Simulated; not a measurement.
**HfSiO4: element substitutions**

The parent structure is HfSiO$_{4}$ (space group I4_1/amd, No. 141; a = 6.582 Å, c = 5.971 Å).

Each row replaces one element on all its sites; cell and atoms are relaxed.

Level of theory: r2SCAN/PAW, no spin-orbit coupling.

Notes on the quantities. band gap: an upper bound: an edge found on the path is not a true extremum; the base alone.

```
change   lattice parameter a   c/a ratio  band gap
-------  -------------------  ----------  --------
base                 6.582 Å       0.907   6.01 eV
Si → S               6.653 Å       0.972   0.30 eV
Si → Pd              6.640 Å       1.013   0.13 eV
O → Se            (withheld)  (withheld)   1.10 eV
```

Question: Some entries are withheld; estimate them.

Answer: 
- O → Se, lattice parameter a: 8.672 Å
- O → Se, c/a ratio: 0.904

Spin-orbit coupling, missing from the scalar runs, can matter with Hf. Stability against distortions was not tested. As relaxed here, HfSO4, HfPdO4 and HfSiSe4 are hypothetical phases, not in the database extracts checked. The zero or small gap of HfSO4 and HfPdO4 can change with the level of theory.
